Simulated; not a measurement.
A calculation on HfO2 (P4₂/nmc, No. 137, 6 atoms in the cell; start mp-1018721; high-temperature phase) returned lattice constant a 3.604 Å, lattice parameter c 5.264 Å, equilibrium volume per atom 11.40 Å³/atom.

**Question.** Which level of theory produced these numbers?
A. PBEsol
B. PBE
C. LDA
D. r²SCAN

**Answer.** B, PBE

The others give: LDA 3.537 Å, 5.102 Å, 10.64 Å³/atom; r²SCAN 3.577 Å, 5.203 Å, 11.09 Å³/atom; PBEsol 3.567 Å, 5.165 Å, 10.95 Å³/atom.

Unless a cell is named, each level is at its own relaxed cell (LDA 10.64, PBE 11.40, PBEsol 10.95, r²SCAN 11.09 Å³/atom).

Caveats: the relaxation could not lower the start's symmetry, so the cell can be a saddle point above a distorted one (LDA, r²SCAN, PBEsol, PBE). The program's density-functional and Hartree–Fock values are scalar-relativistic unless marked +SOC, with PAW data made under PBE.

A start named mp-… is a Materials Project structure, which need not be a measured phase.
